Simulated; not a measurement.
## How far PBE and PBEsol part for HgS, biaxial strain +2.07 %, plane normal [001], relaxed out of plane

Start from HgS in the zinc blende structure (space group F-43m, No. 216; a = 5.992 Å). Axes: x, y, z lie along the cube axes.

(Cell as relaxed with PBE.)

Levels (PAW): PBE (420 eV, no SOC); PBEsol (420 eV, without spin-orbit coupling).

Each level relaxes its own structure.

| base | PBE | PBEsol |
|---|---|---|
| volume per atom | 26.89 Å³ | 25.36 Å³ |
| lattice parameter a | 11.322 bohr | 11.104 bohr |
| band gap | zero | zero |

The change: tensile biaxial strain of 2.07 % in the plane normal to [001], as in epitaxy on a mismatched substrate; the out-of-plane cell vector and the atoms relax.

```json
[
 {"quantity": "shortest interatomic distance", "PBE": "4.921 bohr", "PBEsol": "…"},
 {"quantity": "pressure (mean of the normal stresses, compression positive)", "PBE": "-0.5 GPa", "PBEsol": "…"}
]
```

Q: Predict the PBEsol column.

A: 
- shortest interatomic distance, PBEsol: 4.824 bohr
- pressure (mean of the normal stresses, compression positive), PBEsol: -0.6 GPa

PBE's shortest interatomic distance lies 0.097 bohr above PBEsol's (2.0 %). Neither level is exact; PBEsol is the comparison here, not a measurement.

Spin-orbit coupling, missing from the scalar runs, can matter with Hg. No phonon test of stability was made. All final runs are without spin polarisation. Gaps under 0.05 eV, about the width of the smearing, are given as zero. The zero or small gap of HgS can change with the level of theory.
